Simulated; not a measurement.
Element substitutions in GaP

Take GaP in the zinc blende structure (space group F-43m, No. 216) as the base.

Space group F-43m (No. 216); a = b = c = 5.4390 Å, α = β = γ = 90.00°

```json
[
 {"atom": "P", "site": "4c", "symmetry": "-43m", "x": "0.2500", "y": "0.2500", "z": "0.2500"},
 {"atom": "Ga", "site": "4a", "symmetry": "-43m", "x": "0.0000", "y": "0.0000", "z": "0.0000"}
]
```
(The calculation used a cell of 2 atoms; values per cell refer to that cell.)

Each row replaces one element on all its sites; cell and atoms are relaxed.

Levels (PAW, earlier PAW set): PBEsol (420 eV, no SOC); r2SCAN (500 eV, without spin-orbit coupling).

Band gaps by level, all at the geometries relaxed with PBEsol:

```tsv
case	PBEsol	r2SCAN
base	1.45 eV	1.84 eV
Ga → Mn	zero	zero
P → Sb	zero	0.49 eV
```

The magnetic state is the one reached from the starting moments; the real material's order can differ, and small cells can't hold many antiferromagnetic ones. Single points use the geometry relaxed with PBEsol. Spin-orbit coupling, missing from the scalar runs, can matter with Sb. Whether these cells are dynamically stable was not tested. As relaxed here, MnP is a hypothetical phase, not in the database extracts checked. Spin-polarised in the final run: PBEsol MnP and r2SCAN MnP; the other runs are not. The zero or small gap of GaSb can change with the level of theory.
